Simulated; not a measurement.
Base system: Ge₂Sb₂Te₅ (Kooi stacking, Te–Sb–Te–Ge–Te–Ge–Te–Sb–Te; space group P-3m1, No. 164; a = 4.2232 Å, c = 16.8708 Å).

Method: PBEsol (PAW; 420 eV plane waves; spin-orbit coupling left out).

Base values:

```
Quantity           Result
---------------  --------
Band gap          0.14 eV
Volume per atom  28.95 Å³
```

It is then changed as follows: cell and atoms relaxed at a pressure of 0.9 GPa.

Task: How does this affect the band gap?

Result: The band gap nearly closes, falling to 0.04 eV (base: 0.14 eV).

Task: What happens to the volume per atom?

Result: The volume per atom falls by 0.58 Å³ (28.95 Å³ → 28.37 Å³).

Spin-orbit coupling, missing from the scalar runs, can matter with Sb and Te. Load acts through the strain it causes; cell and atoms are relaxed under it. No phonon test of stability was made. All final runs are without spin polarisation. A zero or small gap of Ge2Sb2Te5 can be the functional's error rather than a property of the material.
